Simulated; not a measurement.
Given:

```xyz
8
Lattice="4.3237 0.0000 0.0000 0.0000 2.4917 0.0000 -0.0024 0.0000 8.1004" Properties=species:S:1:pos:R:3 pbc="T T T"
Co     2.8791     0.0000     5.0768
Ni     2.8766     0.0000     1.0043
Co     0.7181     1.2458     5.0746
Ni     0.7184     1.2458     0.9971
Ni     3.6061     1.2458     7.0691
Ni     3.6002     1.2458     3.0578
Co     1.4461     0.0000     7.0592
Ni     1.4405     0.0000     3.0626
```

Spin-polarised, with starting moments of sign Co+ Ni+ Co+ Ni+ Ni+ Ni+ Co+ Ni+.

Level of theory: PBE, PAW, 420 eV (no SOC). Settings: 10×16×5 k-points, 0.05 eV Fermi–Dirac smearing.

Problem. Predict the largest site moment and band gap.

Solution. 
```json
{
 "largest_site_moment": "1.78 μB",
 "band_gap": "zero"
}
```

Other magnetic orders, which the real material may have, were not ruled out. These are small ordered cells, not random alloys; other orderings at the same x differ. No phonon test of stability was made. The cell was made from Co by this change: x(Ni) = 0.625, 8 atoms, Pm.
